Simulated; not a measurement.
## BeS, response to strain

The parent structure is BeS in the zinc blende structure (space group F-43m, No. 216; a = 4.8761 Å). Axes: x, y, z lie along the cube axes.

Strains are applied to the cell and any free atomic positions relax.

Level of theory: PBE (PAW, without spin-orbit coupling).

Notes on the quantities. pressure: mean of the normal stresses, compression positive.

| variant | electron mass | pressure | gap character | band gap |
|---|---|---|---|---|
| base | 0.84 mₑ along k, 0.29 mₑ across (at X) | 0.00 GPa | – | 3.15 eV |
| uniaxial strain ε_zz = −3.00 % | 0.78 mₑ along k, 0.29 mₑ across (at X) | 2.98 GPa | indirect, Γ → M | 2.82 eV |
| uniaxial strain ε_zz = −2.50 % | (withheld) | (withheld) | indirect, Γ → M | (withheld) |
| uniaxial strain ε_zz = −1.50 % | 0.81 mₑ along k, 0.29 mₑ across (at X) | 1.44 GPa | indirect, Γ → M | 2.98 eV |
| uniaxial strain ε_zz = −0.50 % | 0.83 mₑ along k, 0.29 mₑ across (at X) | 0.47 GPa | indirect, Γ → M | 3.09 eV |
| uniaxial strain ε_zz = +0.50 % | 0.84 mₑ along k, 0.29 mₑ across (at X) | -0.46 GPa | indirect, Γ → X | 3.13 eV |
| uniaxial strain ε_zz = +1.00 % | 0.83 mₑ along k, 0.29 mₑ across (at X) | -0.91 GPa | indirect, Γ → X | 3.12 eV |
| uniaxial strain ε_zz = +1.50 % | 0.83 mₑ along k, 0.29 mₑ across (at X) | -1.35 GPa | indirect, Γ → X | 3.11 eV |
| uniaxial strain ε_zz = +2.00 % | 0.83 mₑ along k, 0.30 mₑ across (at X) | -1.78 GPa | indirect, Γ → X | 3.10 eV |
| uniaxial strain ε_zz = +3.00 % | 0.83 mₑ along k, 0.30 mₑ across (at X) | -2.61 GPa | indirect, Γ → X | 3.08 eV |

### Question
Fill in the withheld entries from the trend.

### Answer

- uniaxial strain ε_zz = −2.50 %, electron mass: 0.79 mₑ along k, 0.29 mₑ across (at X)
- uniaxial strain ε_zz = −2.50 %, pressure: 2.46 GPa
- uniaxial strain ε_zz = −2.50 %, band gap: 2.87 eV

Effective masses come from finite differences of ±0.01 Å⁻¹. Along k means along the line from Γ to the band edge. Whether these cells are dynamically stable was not tested. k-point labels follow each cell's own Brillouin zone.
